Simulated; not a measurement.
Cell and atoms of liquid or glassy (it is in mid-quench) Si28C28H20: The frame is taken from the quench, at a set temperature of 1740 K (mean kinetic temperature of the ramp that ends there 2118 K), run with the CHGNet potential and a short-range wall. The volume is set by the preparation, not predicted. It is a model cell: composition and starting density were chosen by hand, and all elements were melted together. Levels lie close to the Fermi energy in this frame, and no moments were tried. The stretch lasted under a few ps.

```
CELL_PARAMETERS angstrom
      9.51930     0.00000     0.00000
      0.00000     9.51930     0.00000
      0.00000     0.00000     9.51930
ATOMIC_POSITIONS crystal
  Si 0.64021 0.07645 0.17129
  Si 0.44591 0.60348 0.66665
  Si 0.02141 0.52051 0.18497
  Si 0.40679 0.52138 0.09937
  Si 0.11980 0.49330 0.43913
  Si 0.58093 0.04460 0.70473
  Si 0.32560 0.25798 0.59268
  Si 0.17039 0.03529 0.07362
  Si 0.56781 0.75194 0.89841
  Si 0.64312 0.82753 0.53668
  Si 0.91341 0.89182 0.20044
  Si 0.81606 0.08556 0.38153
  Si 0.33267 0.11127 0.39337
  Si 0.31806 0.79527 0.75772
  Si 0.55338 0.20469 0.37336
  Si 0.71813 0.66326 0.20861
  Si 0.90182 0.90902 0.87088
  Si 0.88789 0.13425 0.00292
  Si 0.67791 0.44256 0.89350
  Si 0.36306 0.69693 0.40407
  Si 0.66409 0.98454 0.92979
  Si 0.87521 0.59298 0.03001
  Si 0.83762 0.65576 0.74189
  Si 0.41309 0.88670 0.08129
  Si 0.08764 0.90681 0.49576
  Si 0.34400 0.13012 0.81429
  Si 0.75732 0.31311 0.26450
  Si 0.12356 0.14346 0.28624
  C  0.52380 0.62269 0.50917
  C  0.18850 0.72054 0.48797
  C  0.98514 0.98635 0.34984
  C  0.98674 0.94239 0.01870
  C  0.71553 0.64335 0.88628
  C  0.51012 0.85014 0.70629
  C  0.19728 0.18679 0.94024
  C  0.70816 0.84507 0.25291
  C  0.90433 0.40196 0.08210
  C  0.05466 0.77135 0.86037
  C  0.22964 0.51319 0.20808
  C  0.85160 0.75728 0.57644
  C  0.00632 0.16013 0.74828
  C  0.41083 0.30544 0.75029
  C  0.85184 0.17488 0.69927
  C  0.40672 0.74377 0.22501
  C  0.65363 0.95194 0.32367
  C  0.86114 0.27373 0.11971
  C  0.30206 0.47807 0.34592
  C  0.51604 0.40903 0.77972
  C  0.05134 0.24154 0.89020
  C  0.20237 0.68942 0.65765
  C  0.95739 0.69734 0.18597
  C  0.23198 0.54034 0.67688
  C  0.99401 0.63002 0.85088
  C  0.53450 0.68893 0.16638
  C  0.18227 0.40938 0.60140
  C  0.96246 0.47905 0.36750
  H  0.05688 0.36592 0.87534
  H  0.03613 0.75656 0.14835
  H  0.10313 0.56840 0.81466
  H  0.37043 0.40178 0.35389
  H  0.87059 0.55373 0.40384
  H  0.08038 0.14817 0.66051
  H  0.27458 0.21941 0.10362
  H  0.24535 0.00279 0.52722
  H  0.09401 0.35817 0.67083
  H  0.91353 0.65488 0.51991
  H  0.93205 0.83071 0.65678
  H  0.46282 0.39046 0.05063
  H  0.14533 0.75654 0.94983
  H  0.85917 0.10491 0.58150
  H  0.61343 0.55925 0.47316
  H  0.06199 0.27269 0.31128
  H  0.79876 0.12380 0.79877
  H  0.78438 0.27672 0.73272
  H  0.32245 0.96898 0.35487
  H  0.91938 0.36631 0.36468
```

Computed with PBE, scalar-relativistic without spin-orbit coupling (plane waves to 420 eV, PAW). Sampling: one k-point at (1/4, 1/4, 1/4); Fermi-Dirac width 0.1 eV; no spin polarisation. One k-point is coarse where levels lie close to the Fermi energy, as here: forces can move by some tenths of an eV/Å on a denser mesh.

Question: What static pressure (without the ions' kinetic part) does the frame have on this sampling and cutoff?

Answer: 2.60 GPa

Question: Which atoms bear the largest forces, and how large is the r.m.s. force component?

Answer: C47 (9.17 eV/Å along [-0.73, 0.63, -0.28]), C32 (7.98 eV/Å along [0.26, 0.43, 0.86]), Si5 (7.65 eV/Å along [0.90, 0.23, 0.37]), Si2 (6.69 eV/Å along [-0.30, -0.50, 0.81]), Si3 (6.27 eV/Å along [0.75, -0.32, 0.59]), C42 (5.96 eV/Å along [0.85, 0.38, 0.35]), H60 (5.54 eV/Å along [0.69, -0.71, 0.11]), C56 (5.24 eV/Å along [-0.99, -0.09, -0.14]). The r.m.s. component is 1.91 eV/Å.
